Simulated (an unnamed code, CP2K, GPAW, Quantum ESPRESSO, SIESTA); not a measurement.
## Code comparison for BaSn (Cmcm, 4 atoms in the cell)

Self-consistent single point.

```xyz
4
Lattice="2.6831 -6.3629 0.0000 2.6831 6.3629 0.0000 0.0000 0.0000 4.7151" Properties=species:S:1:pos:R:3 pbc="T T T"
Ba     2.6831     4.6375     1.1788
Ba     2.6831    -4.6375     3.5364
Sn     2.6831     0.9170     1.1788
Sn     2.6831    -0.9170     3.5364
```

Shared settings, as the unnamed code writes them: kpoints.mp_grid.grid = 5 5 5; scf.occupations.method = fermi_dirac; scf.occupations.width = 0.05 eV. Potentials and cutoffs stand in the table.

| code | model | pressure (GPa) | largest force (eV/Å) | cutoff |
|---|---|---|---|---|
| unnamed code | LDA (PW92), PAW files made with PBE | -2.62 | 0.098 | default |
| CP2K | LDA (Pade form), GPW, DZVP-MOLOPT-SR-GTH basis, GTH-PADE potentials (GTH_POTENTIALS) | -2.04 | 0.117 | grid 500 Ry |
| SIESTA | LDA PW92, numerical atomic orbitals TZP, PseudoDojo LDA standard norm-conserving potentials (rewritten from UPF to PSML) | -0.33 | 0.312 | grid 400 Ry |
| GPAW | LDA (Perdew-Wang 92), GPAW PAW datasets LDA (gpaw-data 1.0.1) | -2.56 | 0.110 | 550 eV |
| Quantum ESPRESSO | LDA (PZ), GBRV 1.5 ultrasoft (LDA) pseudopotentials | -2.63 | 0.095 | 40 Ry |

Size of the force on each atom (eV/Å): Sizes of forces hide their directions.

```json
[
 {"code": "unnamed code", "Ba1": "0.098", "Ba2": "0.098", "Sn3": "0.093", "Sn4": "0.093"},
 {"code": "CP2K", "Ba1": "0.057", "Ba2": "0.057", "Sn3": "0.117", "Sn4": "0.117"},
 {"code": "SIESTA", "Ba1": "0.057", "Ba2": "0.057", "Sn3": "0.312", "Sn4": "0.312"},
 {"code": "GPAW", "Ba1": "0.077", "Ba2": "0.077", "Sn3": "0.110", "Sn4": "0.110"},
 {"code": "Quantum ESPRESSO", "Ba1": "0.090", "Ba2": "0.090", "Sn3": "0.095", "Sn4": "0.095"}
]
```

The spread over the programs that give each value: pressure within 2.30 GPa; largest force within 0.217 eV/Å.

CP2K and SIESTA use small atom-centred bases, whose incompleteness enters pressures, forces and empty levels differently from a plane-wave cutoff. The unnamed code's pressure is given at a fixed set of plane waves, as the other plane-wave codes print theirs. The same LDA comes in different parametrisations, which differ slightly. In the pressure, SIESTA (by 2.29) lies more than 1 GPa from the median of the plane-wave programs. In the force vectors, SIESTA lies more than 0.08 eV/Å from the median of the plane-wave programs.

The starting cell comes from a database of computed structures (which also holds hypothetical and non-ambient phases and stackings), without a prior relaxation at this level.

Left out of this page: Elk and FLEUR (not drawn, or without a comparable value).

Keys are those of the unnamed code.
